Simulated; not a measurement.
Structures of equal composition on the (111) surface of diamond (C plane on top): (√3x√3)R30° In adatom at H3; (√3x√3)R30° In adatom at T4. The slabs share one bottom face, and each structure is named by its start. These are constructed structures in small cells; real faces may alloy, dewet or reconstruct in larger ones, and not all known structures of the face are among them. Slabs of about 9 Å, Fermi-Dirac smearing of 0.025 eV. Bottom of the slabs: H caps. Relaxed from the named starts with such symmetry as they have, on meshes of like density; energies extrapolated to zero smearing; spin only where a row says so; no spin-orbit coupling, no U. Brackets mark spin-polarised runs, whose order is one that fits the cell. Where a second, spin-polarised start was run, the lower counts.

The numbers are results of r2SCAN, at the PBE geometry (plane waves to 500 eV, PAW), not measurements.

**Question.** Rank these by energy per 1x1 cell (lowest first), as r2SCAN, at the PBE geometry gives it.

**Answer.** (√3x√3)R30° In adatom at T4 (0.000 eV), (√3x√3)R30° In adatom at H3 (0.027 eV)
